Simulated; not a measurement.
Consider a 16-atom cell of (Co,Rh)Si started in the FeSi (B20) type structure, site fractions Co 0.125, Rh 0.875, short-range order -0.14 in the first shell of the mixed sites (0 is random, a negative value favours unlike neighbours), space group R3 at the end, an ordered arrangement that its symmetry holds. Its start:

```
CoRh7Si8
1.0
    4.69422    -0.00124     4.69422
    0.00000     4.69298     4.69298
    0.00124    -4.69422     4.69422
Co Rh Si
1 7 8
Direct
  0.85245   0.07378   0.42622
  0.85214   0.57393   0.92607
  0.65028   0.27375   0.91965
  0.64679   0.78523   0.42895
  0.36097   0.56798   0.71477
  0.34368   0.07597   0.22625
  0.14372   0.07105   0.93202
  0.14590   0.58034   0.42403
  0.15243   0.42378   0.07622
  0.14052   0.92974   0.57026
  0.35826   0.23015   0.57547
  0.33367   0.73834   0.08815
  0.66016   0.92799   0.76166
  0.66387   0.41160   0.26985
  0.84981   0.41185   0.57201
  0.84533   0.92453   0.08840
```

The mixing enthalpy is taken against the end members in the FeSi (B20) type type (which need not be the stable form of CoSi and RhSi), relaxed in the same cell and mesh.

Method: PBE (plane waves to 420 eV, PAW). No spin–orbit coupling; the runs are not spin-polarised. Its k-point mesh 7×6×6, Fermi–Dirac width 0.05 eV.

```json
[
 {"end member": "CoSi", "weight": "0.125", "volume per atom (Å³)": "10.87"},
 {"end member": "RhSi", "weight": "0.875", "volume per atom (Å³)": "13.13"}
]
```

Predict the alloy's volume, bond lengths and mixing enthalpy.

The volume per atom is 12.89 Å³ and the Rh–Si bonds comes out as 2.517 Å on average, from 2.443 to 2.596 (49). The Co–Si bonds is 2.465 Å on average, from 2.434 to 2.497 (7) and the mixing enthalpy per site of the mixed sublattice is 29 meV. The departure of the mean lattice parameter from Vegard's line is +0.2 %.
